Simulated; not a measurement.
Band offset of SrTiO3/SrHfO3 (001) on SrHfO3 by the potential line-up, from a (001) superlattice of 4 unit cells of SrTiO3 and 4 of SrHfO3 (both in the cubic perovskite type), in-plane lattice that of SrHfO3 strained by +2 %; the cell holds Sr8O24Ti4Hf4 (SrHfO3 held in this type, which need not be the stable form; untilted and non-polar, as the cell's symmetry holds it, where a distortion can lie lower). Offsets are the edge of SrHfO3 less that of SrTiO3.

Levels used, each named beside its values: PBE (plane waves to 420 eV, PAW); HSE06 (plane waves to 420 eV, PAW). Geometries and values that name no level are of the first. Scalar-relativistic, without spin–orbit coupling; the runs are not spin-polarised; PBE gaps are too small against experiment. Its k-point mesh 6×6×1, Fermi–Dirac width 0.01 eV. HSE06 ran on meshes of its own (5×5×5); its edges and gaps are taken over the mesh and over extra points off it, mostly where PBE has its edges.

```json
[
 {"quantity (eV)": "valence edge over the bulk's mean potential (HSE06)", "SrTiO3": "3.782", "SrHfO3": "3.761"},
 {"quantity (eV)": "conduction edge over the same (HSE06)", "SrTiO3": "6.766", "SrHfO3": "8.899"}
]
```

In the superlattice the mean electrostatic potential energy in SrHfO3 lies -0.174 eV against that in SrTiO3 (PBE).

Task: Work out the offsets and the type of alignment.

Result: Valence: 3.761 − (3.782) + (-0.174) = -0.19 eV. Conduction: 8.899 − (6.766) + (-0.174) = +1.96 eV. The junction is type I (straddling).
